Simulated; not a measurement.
**Mo2N: pressure series**

Base system: Mo$_{2}$N in the anti-anatase structure (space group I4_1/amd, No. 141; a = 4.2551 Å, c = 7.9255 Å).

Cell and atoms are relaxed at each pressure.

Calculations: unnamed code, r2SCAN, PAW, cutoff 500 eV, no spin-orbit coupling, earlier PAW set.

Candidates:
(a) pressure 7 GPa
(b) pressure 15 GPa
(c) pressure 50 GPa

Base values:

| Quantity | Value |
|---|---|
| c/a ratio | 1.863 |

Q: Order them by c/a ratio, highest first.

A: (a) pressure 7 GPa (1.857), (b) pressure 15 GPa (1.851), (c) pressure 50 GPa (1.835)

Load acts through the strain it causes; cell and atoms are relaxed under it. Whether these cells are dynamically stable was not tested. Competing high-pressure phases were not computed. The final runs are not spin-polarised.
